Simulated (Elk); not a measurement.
**Elk run on PtTe2 (P-3m1, 3 atoms in the cell): self-consistent single point**

Computed with PBE, all-electron FP-LAPW, Elk's shipped species files, APW+lo basis with extra local orbitals (Elk).

The input file:

```
tasks
  0

xctype
  20

tforce
  .true.

rgkmax
  8.0

gmaxvr
  18.0

lmaxapw
  10

lmaxo
  8

nxlo
  2

lorbcnd
  .true.

lradstp
  2

nrmtscf
  2.0

rmtscf
  0.88

lmaxi
  4

stype
  0

swidth
  0.00734986

maxscl
  100

scale
  1.889726125

avec
    2.0150000008   -3.4900823786    0.0000000000
    2.0150000008    3.4900823786    0.0000000000
    0.0000000000    0.0000000000    5.2200000000

atoms
  2
  'Te.in'
  2
  0.3333333333  0.6666666667  0.2540000000    0.0 0.0 0.0
  0.6666666667  0.3333333333  0.7460000000    0.0 0.0 0.0
  'Pt.in'
  1
  0.0000000000  0.0000000000  0.0000000000    0.0 0.0 0.0

ngridk
  10 10 7
```

Output, abridged:

```
│ Elk code version 10.2.4 │

All units are atomic (Hartree, Bohr, etc.)

│ Ground-state run starting from atomic densities │

Lattice vectors :
   3.807798143      -6.595299849       0.000000000
   3.807798143       6.595299849       0.000000000
   0.000000000       0.000000000       9.864370372

Unit cell volume      :    495.4591220
Brillouin zone volume :   0.5006471824

Muffin-tin inner radius fraction :   0.1000000000E-01

Nuclei treated as point charges

Species :    1 (Te)
 parameters loaded from : Te.in
 name : tellurium
 nuclear charge    :   -52.00000000
 electronic charge :    52.00000000
 atomic mass :    232600.5707
 muffin-tin radius :    2.288000000
 number of radial points in muffin-tin :   1199
 atomic positions (lattice), magnetic fields (Cartesian) :
   1 :   0.33333333 -0.33333333  0.25400000    0.00000000  0.00000000  0.00000000
   2 :  -0.33333333  0.33333333 -0.25400000    0.00000000  0.00000000  0.00000000

Species :    2 (Pt)
 parameters loaded from : Pt.in
 name : platinum
 nuclear charge    :   -78.00000000
 electronic charge :    78.00000000
 atomic mass :    355605.4398
 muffin-tin radius :    2.464000000
 number of radial points in muffin-tin :   1399
 atomic positions (lattice), magnetic fields (Cartesian) :
   1 :   0.00000000  0.00000000  0.00000000    0.00000000  0.00000000  0.00000000

Total number of atoms per unit cell :    3

Spin treatment :
 spin-unpolarised

Number of Bravais lattice symmetries :   24
Number of crystal symmetries         :   12
Crystal has inversion symmetry
Real symmetric eigensolver will be used

k-point grid :     10    10     7
k-point offset :    0.000000000       0.000000000       0.000000000
k-point set is reduced with full crystal symmetry group
Total number of k-points :       80

Muffin-tin radius times maximum |G+k| :    8.000000000
 using average radius
Maximum |G+k| for APW functions       :    3.409090909
   [... lines left out ...]
 potential will be trimmed for |G| > 2 gkmax
Constant for pseudocharge density :   11
Radial integration step length :    2

G-vector grid sizes :     45    45    60
Number of G-vectors :    48765

Maximum angular momentum used for
 APW functions                      :   10
 outer part of muffin-tin           :    8
 inner part of muffin-tin           :    4

Total nuclear charge    :   -182.0000000
Total core charge       :    120.0000000
Total valence charge    :    62.00000000
Total excess charge     :    0.000000000
Total electronic charge :    182.0000000

Effective Wigner radius, rₛ :   0.8661955411

Number of empty states         :   12
Total number of valence states :   43
Total number of core states    :  120

Conduction state local-orbitals added automatically
Total number of local-orbitals :  356

Exchange-correlation functional :     20     0     0
 Perdew-Burke-Ernzerhof, Phys. Rev. Lett. 77, 3865 (1996)
 gradient requirement :    1
 generalised gradient approximation (GGA)

Smearing type :    0
 Gaussian
Smearing width :   0.7349860000E-02
Effective electronic temperature (K) :    2320.902224

Mixing type :    3
 Broyden mixing, J. Phys. A: Math. Gen. 17, L317 (1984)

Kohn-Sham potential initialised from atomic data
│ Self-consistent loop started │
│ Loop number : 1 │
 total energy                :     -32039.5082535
│ Loop number : 2 │
 total energy                :     -32040.3477881
RMS change in Kohn-Sham potential (target) :   0.1550079052     (  0.1000000000E-05)
Absolute change in total energy (target)   :   0.8395346406     (  0.1000000000E-03)
│ Loop number : 3 │
 total energy                :     -32040.6739604
RMS change in Kohn-Sham potential (target) :   0.1479684297     (  0.1000000000E-05)
Absolute change in total energy (target)   :   0.5360559563     (  0.1000000000E-03)
│ Loop number : 4 │
 total energy                :     -32041.5968004
RMS change in Kohn-Sham potential (target) :   0.1039674533     (  0.1000000000E-05)
Absolute change in total energy (target)   :    1.056853971     (  0.1000000000E-03)
│ Loop number : 5 │
 total energy                :     -32040.4469364
RMS change in Kohn-Sham potential (target) :   0.5113897982E-01 (  0.1000000000E-05)
Absolute change in total energy (target)   :   0.8856505000     (  0.1000000000E-03)
   [... lines left out ...]
Absolute change in total energy (target)   :   0.1587432922E-01 (  0.1000000000E-03)
│ Loop number : 12 │
 total energy                :     -32040.6622624
RMS change in Kohn-Sham potential (target) :   0.1275414219E-05 (  0.1000000000E-05)
Absolute change in total energy (target)   :   0.4256323111E-02 (  0.1000000000E-03)
│ Loop number : 13 │
 total energy                :     -32040.6620253
RMS change in Kohn-Sham potential (target) :   0.1224245666E-05 (  0.1000000000E-05)
Absolute change in total energy (target)   :   0.1301144999E-02 (  0.1000000000E-03)
│ Loop number : 14 │
 total energy                :     -32040.6622093
RMS change in Kohn-Sham potential (target) :   0.2476334613E-06 (  0.1000000000E-05)
Absolute change in total energy (target)   :   0.1412901911E-03 (  0.1000000000E-03)
│ Loop number : 15 │
 total energy                :     -32040.6622260
RMS change in Kohn-Sham potential (target) :   0.2878454483E-06 (  0.1000000000E-05)
Absolute change in total energy (target)   :   0.1856407471E-04 (  0.1000000000E-03)
Convergence targets achieved

│ Loop number : 16 │

Energies :
 Fermi                       :     0.340760209642
 sum of eigenvalues          :     -19582.6184961
 electron kinetic            :      35485.7135265
 core electron kinetic       :      34325.9519803
 Coulomb                     :     -66816.5434334
 Coulomb potential           :     -54140.6559533
 nuclear-nuclear             :     -2356.31974992
 electron-nuclear            :     -74779.7914136
 Hartree                     :      10319.5677301
 Madelung                    :     -39746.2154567
 xc potential                :     -927.676069233
 exchange                    :     -699.395189752
 correlation                 :     -10.4371137332
 total energy                :     -32040.6622104

Density of states at Fermi energy :    34.43448650
 (states/Hartree/unit cell)

Estimated indirect band gap :   0.1410672217E-02
 from k-point     16 to k-point     44
Estimated direct band gap   :   0.9923790595E-02
 at k-point     44

Charges :
 core                        :    120.0000000
 valence                     :    62.00000000
 interstitial                :    7.610649640
 muffin-tins (core leakage)
  species :    1 (Te)
   atom    1                 :    48.95680971     (  0.2263836394E-02)
   atom    2                 :    48.95680971     (  0.2263836394E-02)
  species :    2 (Pt)
   atom    1                 :    76.47573094     (  0.9117429888E-03)
 total in muffin-tins        :    174.3893504
 total calculated charge     :    181.9945439
 total charge                :    182.0000000
 error                       :   0.5456120234E-02

│ Self-consistent loop stopped │

Forces :
 species :    1 (Te)
  atom :    1
   Hellmann-Feynman          :     0.00000000   -0.00000000    0.42271515
   IBS                       :    -0.00000000    0.00000000   -0.41227269
   total force               :    -0.00000000    0.00000000    0.01044246
   total magnitude           :     0.01044246
  atom :    2
   Hellmann-Feynman          :    -0.00000000   -0.00000000   -0.42271515
   IBS                       :     0.00000000    0.00000000    0.41227269
   total force               :    -0.00000000   -0.00000000   -0.01044246
   total magnitude           :     0.01044246
 species :    2 (Pt)
  atom :    1
   Hellmann-Feynman          :     0.00000000    0.00000000   -0.00000000
   IBS                       :     0.00000000    0.00000000    0.00000000
   total force               :     0.00000000    0.00000000    0.00000000
   total magnitude           :     0.00000000
```

The run converged in 16 iterations. The count includes the last loop, which Elk runs after its targets are met.

The starting cell has typed, rounded lattice constants, without a prior relaxation at this level. Spin-orbit coupling is off. Spin polarisation is off. Values depend on the basis (sphere radii, cutoffs, local orbitals), which need not be converged. The log's line on a gap gives a spacing of levels on this mesh, which the program prints for metals too.

Cost on one core of a shared machine: roughly 8 min.
